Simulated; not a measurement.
# TiAl: response to strain

Take TiAl (space group P4/mmm, No. 123; relaxed with 0.1 eV smearing) as the base.

```xyz
2
Lattice="2.8241 0.0000 0.0000 0.0000 2.8241 0.0000 0.0000 0.0000 4.0748" Properties=species:S:1:pos:R:3 pbc="T T T"
Ti     0.0000     0.0000     0.0000
Al     1.4120     1.4120     2.0374
```

Cartesian axes are those of the cell as printed.

Strains are applied to the cell and any free atomic positions relax.

Calculations: PBE, no spin-orbit coupling.

Notes on the quantities. energy relative to the base: free energy F.

```csv
uniaxial strain ε_xx (%),energy relative to the base (meV/atom)
0,0.0
0.5,0.3
1,1.0
1.5,2.2
2,3.8
2.5,?
3,8.4
```

Task: Fit ΔE = Aε² + Bε³ (ε in %) to the rows shown and predict the withheld row.

Result: Least squares on the printed values gives A = 1.01 and B = -0.025 meV/atom (largest residual 0.1 meV/atom); this predicts 5.9 meV/atom, and the run gives 5.9 meV/atom, in agreement.

Stability against distortions was not tested. All final runs are without spin polarisation.
